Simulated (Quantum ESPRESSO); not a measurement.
A working Quantum ESPRESSO input for ZnS (P6_3mc, 8 atoms in the cell) (DFT, PBE, plane waves, GBRV 1.5 ultrasoft (PBE) pseudopotentials):

```fortran
&CONTROL
 calculation = 'scf'
 outdir = './tmp'
 pseudo_dir = './'
 tprnfor = .true.
 tstress = .true.
/
&SYSTEM
 ibrav = 4
 celldm(1) = 7.07118903
 celldm(3) = 3.2693002182
 nat = 8
 ntyp = 2
 ecutwfc = 50
 ecutrho = 250
 occupations = 'smearing'
 smearing = 'gauss'
 degauss = 0.000734986
/
&ELECTRONS
 conv_thr = 1e-10
/
ATOMIC_SPECIES
Zn    65.3800  zn_pbe_v1.uspp.F.UPF
S     32.0600  s_pbe_v1.4.uspp.F.UPF
ATOMIC_POSITIONS {angstrom}
Zn    1.87095604    1.08019698    9.17421916
Zn    0.00000000    2.16039395    3.05750216
Zn    0.00000000    0.00000000    6.11671700
Zn    0.00000000    0.00000000    0.00000000
S     1.87095604    1.08019698   11.47165806
S     0.00000000    2.16039395    5.35494107
S     0.00000000    0.00000000    8.40852853
S     0.00000000    0.00000000    2.29181153
K_POINTS {automatic}
4 4 2  0 0 0
```

The run converged in 11 iterations: free energy E − TS -26436.6736 eV; top of the valence band (on the code's own zero) 7.66 eV; gap on the k-point mesh 2.42 eV; pressure 7.02 GPa; largest force (vector length) 0.034 eV/Å. Each of these slips is then made, one at a time:

(1)
```diff
+ input_dft = 'XC-000I-000I-101L-130L-000I-000I'
```

(2)
```diff
- degauss = 0.000734986
+ degauss = 0.1
```

Question: Predict the outcome of each change.

Answer: 
(1) A functional that needs a library missing from this build. The program stopped before any SCF iteration.
```
Error in routine matching_shortIDs (1):
libxc needed for this functional, but it is not linked
```

(2) A smearing width that is far too large. The run converged in 11 iterations without an error; against the sound input the free energy falls by 5.1 meV/atom, the pressure goes from 7.02 to 7.17 GPa, the largest force moves little (0.034 to 0.037 eV/Å) and no gap can be read from the occupations any more, against 2.42 eV before: the wide smearing partly fills levels on both sides of the gap, which is not a closing of the bands themselves.

The starting cell comes from a database of computed structures (which also holds hypothetical and non-ambient phases and stackings), without a prior relaxation at this level. Its lattice was rescaled by a random factor within 2.5 % of one. In the base run, with a pressure of about 7 GPa the cell is away from its equilibrium volume at this level.

Left out of this page: 3 runs of the series outside the window shown, repeating another row's setting, or not comparable.
